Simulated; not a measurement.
Take MgTe in the wurtzite structure (space group P6_3mc, No. 186; a = 4.608 Å, c = 7.501 Å) as the base.

The change: a hydrostatic pressure of 0.3 GPa.

Levels (PAW): PBE (420 eV, spin-orbit coupling left out); HSE06 (420 eV, no spin-orbit coupling); PBE+SOC (420 eV, with spin-orbit coupling).

One geometry, relaxed with PBE, under each level:

Notes on the quantities. electron mass: principal values.

The valence-band top lists the three highest levels at Γ (Kramers pairs under SOC), from the VBM.

| level | band gap | lowest conduction level above the VBM at special points | valence-band top at Γ | electron mass | pressure |
|---|---|---|---|---|---|
| PBE | 2.41 eV | Γ 2.41 eV; M 3.18 eV; L 3.23 eV | 0.00, -0.01, -0.01 eV | – | 0.30 GPa |
| HSE06 | ? | ? | – | – | – |
| PBE+SOC | 2.15 eV | Γ 2.15 eV; M 2.92 eV; L 2.96 eV; A 3.16 eV | 0.00, 0.00, -0.50 eV | 0.16, 0.17, 0.17 mₑ | 0.32 GPa |

**Question.** Give the withheld HSE06 results.

**Answer.** 
- HSE06, band gap: 3.26 eV
- HSE06, lowest conduction level above the VBM at special points: Γ 3.26 eV; M 3.94 eV; L 4.00 eV

The other levels were not relaxed again; they use the same geometry. HSE06 was sampled on its mesh, a few special points and the semilocal edge points, so its gap is an upper bound. The spin-orbit shifts are approximate. Spin-orbit coupling is missing from the scalar runs, and it is large for Te. Effective masses come from finite differences of ±0.01 Å⁻¹. Relaxations keep the symmetry of their start, so a distortion to a lower symmetry or another phase is not found.
